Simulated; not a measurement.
**ZrO2: alloy series**

Take ZrO₂ in the fluorite structure (space group Fm-3m, No. 225; a = 5.089 Å) as the base.

The other end (x = 1) is HfO₂ in the fluorite structure (space group Fm-3m, No. 225): 10.79 Å³/atom, gap 4.30 eV; this end may not be an ambient phase.

Hf replaces a fraction x of Zr; each row is one arrangement (x, atoms in the cell, starting space group or random), fully relaxed.

Calculations: Kohn–Sham DFT with the r2SCAN functional, run with PAW and 500 eV plane waves, no SOC.

Notes on the quantities. bowing parameter b of this ordering: Eg = [1−x] Eg[0] + x Eg[1] − b x [1−x]; gap character: in this cell's own zone, which can be folded.

```json
[
 {"change": "base", "bowing parameter b of this ordering": "–", "gap character": "–", "density": "6.21 g/cm³", "shortest interatomic distance": "2.204 Å"},
 {"change": "x(Hf) = 0.25, 12 atoms, Pmmm", "bowing parameter b of this ordering": "0.6 eV", "gap character": "indirect, X → Γ", "density": "7.34 g/cm³", "shortest interatomic distance": "2.191 Å"},
 {"change": "x(Hf) = 0.333, 9 atoms, I4/mmm", "bowing parameter b of this ordering": "0.5 eV", "gap character": "indirect, X → Γ", "density": "7.72 g/cm³", "shortest interatomic distance": "2.194 Å"},
 {"change": "x(Hf) = 0.5, 12 atoms, P4/nmm", "bowing parameter b of this ordering": "0.5 eV", "gap character": "indirect, M → Γ", "density": "8.49 g/cm³", "shortest interatomic distance": "2.192 Å"},
 {"change": "x(Hf) = 0.5, 12 atoms, I4_1/amd", "bowing parameter b of this ordering": "0.3 eV", "gap character": "direct at Γ", "density": "8.48 g/cm³", "shortest interatomic distance": "2.192 Å"},
 {"change": "x(Hf) = 0.5, 12 atoms, Pmmn", "bowing parameter b of this ordering": "0.5 eV", "gap character": "direct at Γ", "density": "8.48 g/cm³", "shortest interatomic distance": "2.189 Å"},
 {"change": "x(Hf) = 0.667, 9 atoms, P-3m1", "bowing parameter b of this ordering": "0.5 eV", "gap character": "indirect, M → Γ", "density": "9.25 g/cm³", "shortest interatomic distance": "2.185 Å"},
 {"change": "x(Hf) = 0.75, 12 atoms, Cmmm", "bowing parameter b of this ordering": "1.2 eV", "gap character": "indirect, T → Γ", "density": "9.64 g/cm³", "shortest interatomic distance": "2.188 Å"},
 {"change": "x(Hf) = 0.75, 12 atoms, Pm-3m", "bowing parameter b of this ordering": "1.4 eV", "gap character": "direct at Γ", "density": "9.64 g/cm³", "shortest interatomic distance": "2.192 Å"},
 {"change": "x(Hf) = 0.75, 12 atoms, Pmmm", "bowing parameter b of this ordering": "1.4 eV", "gap character": "indirect, X → Γ", "density": "9.64 g/cm³", "shortest interatomic distance": "2.189 Å"}
]
```

Each cell is one ordered arrangement of few atoms, which overstates ordering effects compared with a random alloy. Spin-orbit coupling, missing from the scalar runs, can matter with Hf. Stability against distortions was not tested. This is not the structure that ZrO2 has at room temperature and ambient pressure. This is not the structure that HfO2 has at room temperature and ambient pressure. k-point labels follow each cell's own Brillouin zone.
